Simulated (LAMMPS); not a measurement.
Size series of Si (diamond structure), shape wire, axis or normal [110], heated in steps at 2.5e+12 K/s, fast enough to overshoot.

Model: classical MD, pair style sw, file Si.sw; code LAMMPS.

```json
[
 {"atoms": "136", "melting temperature": "-"},
 {"atoms": "472", "melting temperature": "about 1590 K (steps of 51 K)"},
 {"atoms": "1048", "melting temperature": "about 1700 K (steps of 51 K)"}
]
```

Caution (row 136): the potential energy dips on heating as the particle rearranges, so no melting point is read from it.
